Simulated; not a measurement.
Start of a relaxation of a bare CoAl wire along [100], square section, 18 atoms a period:

```xyz
18
Lattice="18.5000 0.0000 0.0000 0.0000 18.5000 0.0000 0.0000 0.0000 2.8500" Properties=species:S:1:pos:R:3 pbc="T T T"
Co     5.6875     5.6875     0.0000
Co     5.6875     8.5375     0.0000
Co     5.6875    11.3875     0.0000
Al     7.1125     7.1125     1.4250
Al     7.1125     9.9625     1.4250
Al     7.1125    12.8125     1.4250
Co     8.5375     5.6875     0.0000
Co     8.5375     8.5375     0.0000
Co     8.5375    11.3875     0.0000
Al     9.9625     7.1125     1.4250
Al     9.9625     9.9625     1.4250
Al     9.9625    12.8125     1.4250
Co    11.3875     5.6875     0.0000
Co    11.3875     8.5375     0.0000
Co    11.3875    11.3875     0.0000
Al    12.8125     7.1125     1.4250
Al    12.8125     9.9625     1.4250
Al    12.8125    12.8125     1.4250
```

All values below come from PBE (plane waves to 420 eV, PAW). Mesh 1×1×22. No spin polarisation, so a magnetic state wasn't tested. Isolated but for its images some 11 Å away. An idealised model, cut from the bulk lattice. Fermi–Dirac width 0.05 eV. Atoms and the period are free.

### Question
What does it relax into, and how much energy is released?

### Answer
The free energy falls by 1.489 eV a period.

```xyz
18
Lattice="18.5000 0.0000 0.0000 0.0000 18.5000 0.0000 0.0000 0.0000 2.6699" Properties=species:S:1:pos:R:3 pbc="T T T"
Co     5.9550     5.9550     0.0000
Co     5.6998     8.4833     0.0000
Co     5.3716    10.8962     0.0000
Al     7.2926     7.2926     1.3349
Al     7.1323     9.9526     1.3349
Al     6.6491    12.4963     1.3349
Co     8.4833     5.6998     0.0000
Co     8.7405     8.7405     0.0000
Co     8.5184    11.5721     0.0000
Al     9.9526     7.1323     1.3349
Al    10.1392    10.1392     1.3349
Al     9.9982    12.8795     1.3349
Co    10.8962     5.3716     0.0000
Co    11.5721     8.5184     0.0000
Co    11.6588    11.6588     0.0000
Al    12.4963     6.6491     1.3349
Al    12.8795     9.9982     1.3349
Al    13.0644    13.0644     1.3349
```
